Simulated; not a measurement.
A 65-atom cell of Ge interstitial in ordered Si6Ge2 alloy, charge +2, off equilibrium (a step of a relaxation). These are PBE, PAW (plane waves to 420 eV) values and carry that method's errors. 2×2×2 shifted k-points, no spin polarisation. The relaxation began from the geometry relaxed at the charge before, with small random moves. Other starts of this defect can end lower.

```
65
Lattice="7.826 7.826 0.000 -7.826 7.826 0.000 0.000 0.000 11.062" Properties=species:S:1:pos:R:3 pbc="T T T"
Ge    -1.976     1.950    -0.025
Ge     1.978     1.953    -0.014
Si     0.007    -0.027     2.769
Si    -0.003     1.856     1.343
Si    -1.983     3.861     4.117
Si     0.039     3.791     2.684
Si     1.997     3.889     4.117
Si     0.013     5.867     1.350
Ge    -1.934     1.921     5.558
Ge     1.964     1.940     5.537
Si     0.010    -0.004     8.304
Si     0.021     1.947     6.956
Si    -1.947     3.910     9.640
Si     0.007     3.900     8.297
Si     1.961     3.910     9.641
Si     0.014     5.874     6.971
Ge    -5.859     5.870     0.001
Ge    -1.968     5.869    -0.019
Si    -3.924     3.916     2.750
Si    -3.907     5.869     1.411
Si    -5.865     7.826     4.114
Si    -3.923     7.824     2.750
Si    -1.990     7.885     4.112
Si    -3.908     9.784     1.413
Ge    -5.915     5.870     5.515
Ge    -2.111     5.869     5.678
Si    -3.920     3.887     8.322
Si    -4.071     5.869     7.047
Si    -5.869     7.824     9.656
Si    -3.918     7.853     8.321
Si    -1.946     7.828     9.641
Si    -3.908     9.785     6.945
Ge     2.003     5.870    -0.018
Ge     5.884     5.870    -0.006
Si     3.940     3.913     2.750
Si     3.938     5.869     1.412
Si     1.996     7.855     4.115
Si     3.938     7.827     2.748
Si     5.879     7.820     4.110
Si     3.920     9.782     1.412
Ge     2.041     5.872     5.574
Ge     5.886     5.870     5.527
Si     3.926     3.903     8.309
Si     3.988     5.870     6.998
Si     1.963     7.830     9.642
Si     3.930     7.838     8.308
Si     5.880     7.820     9.645
Si     3.919     9.781     6.944
Ge    -1.976     9.790    -0.024
Ge     1.978     9.785    -0.013
Si     0.035     7.957     2.690
Si    -0.003     9.879     1.343
Si    -1.947    11.745     4.112
Si     0.009    11.764     2.769
Si     1.962    11.740     4.115
Si     0.010    13.696     1.406
Ge    -1.937     9.818     5.560
Ge     1.965     9.799     5.536
Si     0.008     7.839     8.296
Si     0.021     9.792     6.955
Si    -1.946    11.745     9.644
Si     0.007    11.743     8.303
Si     1.956    11.741     9.655
Si    -0.010    13.697     6.957
Ge    -0.206     5.869     4.064
```

Which atoms (counted from 1) feel the largest forces, and how much energy is released by the end of this relaxation?


```tsv
atom	Fx	Fy	Fz	size (eV/Å)
Ge65	0.61	0.03	0.22	0.65
Ge26	-0.25	0.03	0.05	0.26
Si5	-0.15	-0.17	-0.01	0.22
```
Relaxation lowers the energy by 0.095 eV.
